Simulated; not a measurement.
Structure of amorphous Zr₃₅Pt₁₃ (periodic cell):

```
CELL_PARAMETERS angstrom
     10.25163     0.02220     0.04465
      0.02220    10.18239    -0.01981
      0.04465    -0.01981     9.73684
ATOMIC_POSITIONS crystal
  Zr 0.75830 0.79695 0.84239
  Zr 0.43428 0.79130 0.77171
  Zr 0.45184 0.57769 0.53688
  Zr 0.16110 0.17094 0.55571
  Zr 0.09201 0.77165 0.86787
  Zr 0.43194 0.54467 0.18608
  Zr 0.12431 0.30652 0.29331
  Zr 0.54253 0.03247 0.94627
  Zr 0.96883 0.47947 0.83901
  Zr 0.90073 0.04172 0.95263
  Zr 0.45038 0.84486 0.33919
  Zr 0.72858 0.28485 0.84990
  Zr 0.13883 0.49657 0.57815
  Zr 0.11047 0.58465 0.12887
  Zr 0.92080 0.08360 0.32058
  Zr 0.93776 0.97940 0.62905
  Zr 0.72501 0.88875 0.18904
  Zr 0.88697 0.27802 0.55906
  Zr 0.37772 0.33215 0.41736
  Zr 0.40132 0.12838 0.20795
  Zr 0.67539 0.82036 0.53194
  Zr 0.24536 0.34699 0.99269
  Zr 0.21008 0.81940 0.58298
  Zr 0.95174 0.73259 0.38191
  Zr 0.66562 0.36806 0.30087
  Zr 0.30774 0.83642 0.06704
  Zr 0.54080 0.52640 0.86530
  Zr 0.75927 0.53240 0.59782
  Zr 0.64698 0.10002 0.42190
  Zr 0.93624 0.31856 0.08944
  Zr 0.17295 0.95088 0.32071
  Zr 0.80440 0.59715 0.07920
  Zr 0.24727 0.03149 0.83204
  Zr 0.37303 0.30024 0.73621
  Zr 0.42404 0.04037 0.58002
  Pt 0.94634 0.70628 0.65412
  Pt 0.66784 0.64511 0.32363
  Pt 0.68600 0.04291 0.71065
  Pt 0.27030 0.56654 0.82129
  Pt 0.56097 0.73873 0.04271
  Pt 0.04509 0.22695 0.81009
  Pt 0.71229 0.15604 0.12862
  Pt 0.51419 0.32486 0.04259
  Pt 0.91012 0.46909 0.33834
  Pt 0.24513 0.64222 0.36521
  Pt 0.98434 0.84093 0.12161
  Pt 0.60179 0.31949 0.59869
  Pt 0.13659 0.09776 0.08830
```

Method: PBE, scalar-relativistic without spin-orbit coupling (plane waves to 420 eV, PAW). Neutral PBE cell, which sets geometry, pressure and energy: sampling: a 2×2×2 Γ-centred mesh; Fermi-Dirac width 0.1 eV; no spin polarisation.

A CHGNet melt-quench gave the starting glass, which DFT then relaxed. The hot cell started wider than the set density and was brought back towards it in steps. It is the lowest in DFT energy of 3 quenches. It is a model cell: composition and starting density were chosen by hand, and all elements were melted together. No dispersion term was used. Its density started from a set value of 9.28 and ended at 9.36 g/cm³. The quench (nominally 190 K/ps over its main leg) was far faster than any real one, so the model tends to hold more defects than a real film. A cell of this size samples the disorder only roughly. Volume and shape were free in the relaxation.

Problem. Give the pressure and the spacing of the highest filled and lowest empty levels.

Solution. 
```yaml
Pressure on a 2×2×2 Γ-centred mesh: -0.02 GPa
Largest force and stress component on that mesh (the relaxation ran on one k-point at (1/4, 1/4, 1/4)): 0.20 eV/Å and 0.1 GPa
Gap on a 2×2×2 Γ-centred mesh (PBE): none (the bands overlap by about 0.02 eV, so the glass is a metal)
```

Cut-offs for bonds: Zr-Zr 4.02 Å, Zr-Pt 3.78 Å, Pt-Pt 3.34 Å.
